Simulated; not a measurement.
Start of a relaxation of Sc-slab on GaN-ML (a run towards one local minimum of the spacing) (the planes next to the gap being flat GaN below and Sc above; GaN-ML a predicted or substrate-bound sheet, here free; layers strained to one cell):

```xyz
6
Lattice="3.2070 0.0000 0.0000 -1.6035 2.7774 0.0000 0.0000 0.0000 28.7500" Properties=species:S:1:pos:R:3 pbc="T T T"
Ga     0.0000     1.8516     9.5000
N      1.6035     0.9258     9.5000
Sc     0.0000     1.8516    11.6000
Sc     1.6035     0.9258    14.1500
Sc     0.0000     1.8516    16.7000
Sc     1.6035     0.9258    19.2500
```

These are PBE+D3(BJ) (plane waves to 420 eV, PAW) values and carry that method's errors. Scalar-relativistic, without spin–orbit coupling. Its k-point mesh 15×15×1, Fermi–Dirac width 0.05 eV. A dipole correction is on.

Held fixed: the whole cell; x and y of atoms 5, 6 are held; free forces relaxed under 0.012 eV/Å.

Question: What does it relax into, and how much energy is released?

Answer: The energy falls by 3.851 eV, and the end has space group P3m1, which the start had and the run cannot lower; the largest move of an atom within the cell is 0.929 Å (Ga1).

```xyz
6
Lattice="3.2070 0.0000 0.0000 -1.6035 2.7774 0.0000 0.0000 0.0000 28.7500" Properties=species:S:1:pos:R:3 pbc="T T T"
Ga     0.0000     1.8516     8.5714
N      1.6035     0.9258    10.3692
Sc     0.0000     1.8516    11.3387
Sc     1.6035     0.9258    14.2287
Sc     0.0000     1.8516    16.8364
Sc     1.6035     0.9258    19.3556
```
